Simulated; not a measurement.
Convergence test for GeS2 (I-42d, 6 atoms in the cell)

```yaml
crystal:
  lattice:
    - [-2.89540, 2.89540, 4.57071]
    - [2.89540, -2.89540, 4.57071]
    - [2.89540, 2.89540, -4.57071]
  atoms:
    - { symbol: Ge, position: [0.00000, 0.00000, 0.00000] }
    - { symbol: Ge, position: [0.75000, 0.25000, 0.50000] }
    - { symbol: S, position: [0.64707, 0.62500, 0.52207] }
    - { symbol: S, position: [0.37500, 0.89707, 0.02207] }
    - { symbol: S, position: [0.10293, 0.12500, 0.47793] }
    - { symbol: S, position: [0.87500, 0.35293, 0.97793] }
```

Method of the run: HSE06, default PAW files made with PBE (plane waves).

The starting cell comes from a database of computed structures (which also holds hypothetical and non-ambient phases and stackings), without a prior relaxation at this level. Its lattice was rescaled by a random factor within 2.5 % of one. In the base run, with a pressure of about -3 GPa the cell is away from its equilibrium volume at this level. The program's pressure includes its estimate of the finite-basis (Pulay) stress.

Held fixed: basis.ecutwfc = 420 eV; hamiltonian.xc = hse06; hamiltonian.pseudopotentials = {kind: paw} (the program's default PAW files); scf.occupations.method = fixed.

ΔF is the free energy per atom less that of the last row (5 5 5).

```tsv
kpoints.mp_grid.grid	ΔF (meV/atom)	pressure (GPa)	largest force (eV/Å)	gap on the mesh (eV)	k-points	iterations
1 1 1	-135.2	-4.93	0.062	3.637	1	14
2 2 2	8.2	-3.28	0.661	3.521	4	14
3 3 3	0.06	-3.38	0.625	3.506	6	15
4 4 4	0.04	-3.38	0.623	3.504	13	15
5 5 5	0.00	-3.38	0.623	3.504	18	15
```

Gap on the mesh within 0.01 eV of the last row: from kpoints.mp_grid.grid = 3 3 3 on; the one before it is off by 0.017 eV.

Largest force within 0.02 eV/Å of the last row: from kpoints.mp_grid.grid = 3 3 3 on; the one before it is off by 0.038 eV/Å. The value it settles on is 0.623 eV/Å at this level of theory and with the other settings as held.

Gaps are taken between levels on the mesh.

Keys are those of the program.
